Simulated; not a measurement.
Base system: ZrSe2 in the CdI2 type structure (space group P-3m1, No. 164; a = 3.735 Å, c = 6.032 Å; layered, stacked along the Cartesian z axis). Axes: x lies along a and z along c of the hexagonal cell.

The values are results of PBE-D3(BJ), PAW, 420 eV (no SOC), not measurements.

Strains are applied to the cell and any free atomic positions relax.

One change was made to it. Results:

The pressure (mean of the normal stresses, compression positive) goes from zero to -1.3 GPa; the energy goes up by 7.2 meV/atom; the largest internal atomic displacement amounts to 0.028 Å.

Q: Name the change that was made.
A. uniaxial strain ε_xx = −3.00 %
B. uniaxial strain ε_xx = +3.00 %
C. uniaxial strain ε_xx = −2.00 %
D. uniaxial strain ε_xx = +1.50 %

A: B, uniaxial strain ε_xx = +3.00 %. For comparison, the pressure in the other runs: uniaxial strain ε_xx = +1.50 % gives -0.7 GPa; uniaxial strain ε_xx = −2.00 % gives 1.0 GPa; uniaxial strain ε_xx = −3.00 % gives 1.5 GPa.

Stability against distortions was not tested. The final runs are not spin-polarised. Gaps under 0.05 eV, about the width of the smearing, are given as zero.
